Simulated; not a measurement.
Response to strain in Gd

Consider Gd in the hcp (Mg type) structure (space group P6_3/mmc, No. 194; ferromagnetic; relaxed with 0.1 eV smearing).

```yaml
crystal:
  lattice:
    - [3.65540, 0.00000, 0.00000]
    - [-1.82770, 3.16567, 0.00000]
    - [0.00000, 0.00000, 5.84848]
  atoms:
    - { symbol: Gd, position: [0.33333, 0.66667, 0.75000] }
    - { symbol: Gd, position: [0.66667, 0.33333, 0.25000] }
```

Cartesian axes are those of the cell as printed.

Strains are applied to the cell and any free atomic positions relax; under stress the whole cell relaxes.

Method: Kohn–Sham DFT with the PBE functional, run with PAW and 420 eV plane waves, without spin-orbit coupling.

Notes on the quantities. pressure: mean of the normal stresses, compression positive.

| variant | pressure | shortest interatomic distance |
|---|---|---|
| base | 0.0 GPa | 3.606 Å |
| isotropic strain +0.34 % | -0.3 GPa | 3.619 Å |
| uniaxial strain ε_xx = −4.58 % | 1.6 GPa | ? |
| uniaxial strain ε_xx = +0.91 % | -0.3 GPa | ? |
| uniaxial strain ε_zz = +3.15 % | -0.9 GPa | 3.655 Å |
| uniaxial stress, 0.5 GPa tension along x | – | 3.606 Å |
| tensor shear ε_yz = +2.39 % | 0.0 GPa | 3.529 Å |

Task: Some entries are withheld; estimate them.

Result: 
- uniaxial strain ε_xx = −4.58 %, shortest interatomic distance: 3.488 Å
- uniaxial strain ε_xx = +0.91 %, shortest interatomic distance: 3.611 Å

Other magnetic orders, which the real material may have, were not ruled out. The state of the 4f shell was not checked for lower solutions. Beyond what the load breaks, stability against distortions was not tested.
